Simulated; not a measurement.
# K: isotropic strain −2.50 %

Take K in the bcc (W type) structure (space group Im-3m, No. 229; a = 5.215 Å; relaxed with 0.1 eV smearing) as the base.

One thing is altered: every lattice vector is shortened by 2.50 %; the atoms relax in the strained cell.

Calculations: PBEsol (PAW; 420 eV plane waves; no spin-orbit coupling). k-mesh 18×18×18 (Γ-centred); smearing 0.1 eV (Fermi–Dirac).

The volume per atom decreases by 5.19 Å³, from 70.90 Å³ to 65.71 Å³ and the space group stays Im-3m (No. 229). The energy goes up by 5.3 meV/atom and the pressure goes from zero to 0.3 GPa. The band gap remains zero.

Final structure:

```yaml
crystal:
  lattice:
    - [-2.54212, 2.54212, 2.54212]
    - [2.54212, -2.54212, 2.54212]
    - [2.54212, 2.54212, -2.54212]
  atoms:
    - { symbol: K, position: [0.00000, 0.00000, 0.00000] }
```

Stability against distortions was not tested.
